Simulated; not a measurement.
All values below come from PBE (plane waves to 420 eV, PAW).

Plane-averaged electrostatic potential energy along the normal, in eV from the Fermi level, for C on the 1x1 (0001) surface of hcp Ti, one in a 1x1 cell, started at the site 'bridge Ti-Ti (span 2.9 Å)':

```json
[
 {"z (Å)": "5.20", "V (eV)": "4.40"},
 {"z (Å)": "5.49", "V (eV)": "4.40"},
 {"z (Å)": "5.78", "V (eV)": "4.40"},
 {"z (Å)": "6.07", "V (eV)": "4.39"},
 {"z (Å)": "6.36", "V (eV)": "4.37"},
 {"z (Å)": "6.64", "V (eV)": "4.33"},
 {"z (Å)": "6.93", "V (eV)": "4.26"},
 {"z (Å)": "7.22", "V (eV)": "4.13"},
 {"z (Å)": "7.51", "V (eV)": "3.88"},
 {"z (Å)": "7.80", "V (eV)": "3.42"},
 {"z (Å)": "8.09", "V (eV)": "2.60"},
 {"z (Å)": "8.38", "V (eV)": "1.16"},
 {"z (Å)": "8.67", "V (eV)": "-1.42"},
 {"z (Å)": "8.96", "V (eV)": "-6.23"},
 {"z (Å)": "9.24", "V (eV)": "-10.76"},
 {"z (Å)": "9.53", "V (eV)": "-12.76"},
 {"z (Å)": "9.82", "V (eV)": "-11.97"},
 {"z (Å)": "10.11", "V (eV)": "-8.52"},
 {"z (Å)": "10.40", "V (eV)": "-3.74"},
 {"z (Å)": "10.69", "V (eV)": "-1.39"},
 {"z (Å)": "10.98", "V (eV)": "-3.45"},
 {"z (Å)": "11.27", "V (eV)": "-8.17"},
 {"z (Å)": "11.56", "V (eV)": "-11.70"},
 {"z (Å)": "11.84", "V (eV)": "-12.51"},
 {"z (Å)": "12.13", "V (eV)": "-10.41"},
 {"z (Å)": "12.42", "V (eV)": "-5.85"},
 {"z (Å)": "12.71", "V (eV)": "-1.42"},
 {"z (Å)": "13.00", "V (eV)": "-0.44"},
 {"z (Å)": "13.29", "V (eV)": "-3.01"},
 {"z (Å)": "13.58", "V (eV)": "-8.00"},
 {"z (Å)": "13.87", "V (eV)": "-11.70"},
 {"z (Å)": "14.16", "V (eV)": "-12.63"},
 {"z (Å)": "14.44", "V (eV)": "-10.67"},
 {"z (Å)": "14.73", "V (eV)": "-6.09"},
 {"z (Å)": "15.02", "V (eV)": "-1.19"},
 {"z (Å)": "15.31", "V (eV)": "0.84"},
 {"z (Å)": "15.60", "V (eV)": "0.56"},
 {"z (Å)": "15.89", "V (eV)": "-2.23"},
 {"z (Å)": "16.18", "V (eV)": "-7.07"},
 {"z (Å)": "16.47", "V (eV)": "-10.68"},
 {"z (Å)": "16.76", "V (eV)": "-12.25"},
 {"z (Å)": "17.04", "V (eV)": "-13.14"},
 {"z (Å)": "17.33", "V (eV)": "-13.53"},
 {"z (Å)": "17.62", "V (eV)": "-9.97"},
 {"z (Å)": "17.91", "V (eV)": "-3.35"},
 {"z (Å)": "18.20", "V (eV)": "2.56"},
 {"z (Å)": "18.49", "V (eV)": "5.01"},
 {"z (Å)": "18.78", "V (eV)": "5.97"},
 {"z (Å)": "19.07", "V (eV)": "6.35"},
 {"z (Å)": "19.36", "V (eV)": "6.50"},
 {"z (Å)": "19.64", "V (eV)": "6.56"},
 {"z (Å)": "19.93", "V (eV)": "6.58"},
 {"z (Å)": "20.22", "V (eV)": "6.59"},
 {"z (Å)": "20.51", "V (eV)": "6.59"},
 {"z (Å)": "20.80", "V (eV)": "6.59"},
 {"z (Å)": "21.09", "V (eV)": "6.59"},
 {"z (Å)": "21.38", "V (eV)": "6.59"},
 {"z (Å)": "21.67", "V (eV)": "6.59"},
 {"z (Å)": "21.96", "V (eV)": "6.59"}
]
```

Slab: 5 atoms, 6.8 Å thick at the start under the adsorbate (thin: gaps and levels are the slab's own); k 12x12x1, smearing 0.1 eV, dipole-corrected; 2 atoms held, the rest relaxed; start symmetry kept, larger cells not searched; no spin, no spin-orbit, no U, no dispersion correction. At the end it is bonded to 3 Ti, and the top Ti layer has moved by 1.73 Å, mostly sideways, out of the hcp stacking, so the potential is that of a restacked surface. In PBE it is, or lies within 0.03 eV of, the lowest of the starts that converged.

The surface cell has an area of 7.48 Å². What dipole along the normal does the step between the two vacuum levels imply?

the top vacuum level lies 2.19 eV above the bottom one; p = −ε₀ A ΔV (ε₀ = 0.005526 e/(V·Å)) gives -0.09 e·Å a cell.
